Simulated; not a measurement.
## NbSi₂ (model structure, started from the fluorite type, Fm-3m, No. 225, 3 atoms in the cell): properties by level of theory

```
level (code)         equilibrium lattice constant a (Å)  formation enthalpy (eV/atom)
-------------------  ----------------------------------  ----------------------------
PBE                                      6.046                         0.351
PBEsol                                   5.985                         0.314
PBE-D3(BJ)                               5.970                         0.348
```

The program's density-functional and Hartree–Fock values are scalar-relativistic unless marked +SOC, with PAW data made under PBE.

The computed numbers hold no vibrational or temperature effects.

A model structure was made by putting elements into a prototype or built by hand; it is no filed structure, need not be a known phase, and can be a saddle point held by its symmetry.

The program is a first-principles code.
